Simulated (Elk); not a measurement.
Elk run on YbNi₄Au (F-43m, 6 atoms in the cell): self-consistent single point.

Method of the run: PBEsol, all-electron FP-LAPW, Elk's shipped species files, APW+lo basis with extra local orbitals in Elk 10.2.4.

The change in words: lattice scaled by 0.98. Reference geometry:
```
YbNi4Au
1.0
    2.43682     1.40690     3.97930
   -2.43682     1.40690     3.97930
    0.00000    -2.81379     3.97930
Yb Ni Au
1 4 1
Cartesian
  0.00000   0.00000   2.98447
  0.00000   1.40698   5.47154
 -1.21848  -0.70349   5.47154
  1.21848  -0.70349   5.47154
  0.00000   0.00000   7.46122
  0.00000   0.00000   0.00000
```

Reference input (self-consistent single point, DFT, PBEsol, all-electron FP-LAPW, Elk's shipped species files, APW+lo basis with extra local orbitals): xctype = 22; rgkmax = 7.5; stype = 0; swidth = 0.00999582 Ha; ngridk = 7 7 7; tforce = true; gmaxvr = 18 1/bohr; lmaxapw = 10; lmaxo = 8; nxlo = 2; lorbcnd = true; lradstp = 2. This run's input differs from it in these lines:

```diff
@@ -46,5 +46,5 @@
 avec
-    4.6049123279    2.6586473721    7.5197903423
-   -4.6049123279    2.6586473721    7.5197903423
-    0.0000000000   -5.3172947442    7.5197903423
+    4.5128141830    2.6054744834    7.3693947016
+   -4.5128141830    2.6054744834    7.3693947016
+    0.0000000000   -5.2109489667    7.3693947016
```

The program printed (abridged):

```
│ Self-consistent loop started │
│ Loop number : 1 │
 total energy                :     -38650.7293541
│ Loop number : 2 │
 total energy                :     -38839.6091612
RMS change in Kohn-Sham potential (target) :    2.111696559     (  0.1000000000E-05)
Absolute change in total energy (target)   :    188.8798070     (  0.1000000000E-03)
│ Loop number : 3 │
 total energy                :     -39087.5687075
RMS change in Kohn-Sham potential (target) :   0.6078270064     (  0.1000000000E-05)
Absolute change in total energy (target)   :    295.1794981     (  0.1000000000E-03)
│ Loop number : 4 │
   [... lines left out ...]
Absolute change in total energy (target)   :   0.1550963207E-03 (  0.1000000000E-03)
│ Loop number : 24 │
 total energy                :     -39192.5384099
RMS change in Kohn-Sham potential (target) :   0.8401918364E-07 (  0.1000000000E-05)
Absolute change in total energy (target)   :   0.1343159020E-03 (  0.1000000000E-03)
│ Loop number : 25 │
 total energy                :     -39192.5384276
RMS change in Kohn-Sham potential (target) :   0.3390128681E-07 (  0.1000000000E-05)
Absolute change in total energy (target)   :   0.5124893505E-04 (  0.1000000000E-03)
Convergence targets achieved

│ Loop number : 26 │

Energies :
 Fermi                       :     0.363478108664
 total energy                :     -39192.5384234

Density of states at Fermi energy :    279.8014490
 (states/Hartree/unit cell)

Estimated indirect band gap :   0.2214066279E-02
 from k-point     26 to k-point     29
Estimated direct band gap   :   0.3466601896E-02
 at k-point      2

Charges :
 core                        :    142.0000000
 valence                     :    119.0000000
 interstitial                :    7.935810840
 muffin-tins (core leakage)
  species :    1 (Yb)
   atom    1                 :    68.08789211     (  0.8002830491E-05)
  species :    2 (Ni)
   atom    1                 :    26.84242057     (  0.1016474697E-02)
   atom    2                 :    26.84242057     (  0.1016474697E-02)
   [... lines left out ...]
   total force               :     0.00000000    0.00000000    0.00335137
   total magnitude           :     0.00335137
 species :    3 (Au)
  atom :    1
   Hellmann-Feynman          :    -0.00000000   -0.00000000    0.00000000
   IBS                       :     0.00000000    0.00000000   -0.00000000
   total force               :    -0.00000000    0.00000000   -0.00000000
   total magnitude           :     0.00000000
```

The run converged in 26 iterations. The count includes the last loop, which Elk runs after its targets are met. Against the reference run the total energy goes down by 2.8 meV/atom.

The starting cell comes from a database of computed structures (which also holds hypothetical and non-ambient phases and stackings), without a prior relaxation at this level. For this run, on top of that: lattice scaled by 0.98. Spin-orbit coupling is off. Spin polarisation is off. Values depend on the basis (sphere radii, cutoffs, local orbitals), which need not be converged. The log's line on a gap gives a spacing of levels on this mesh, which the program prints for metals too.

Cost on one core of a shared machine: roughly 9 min.
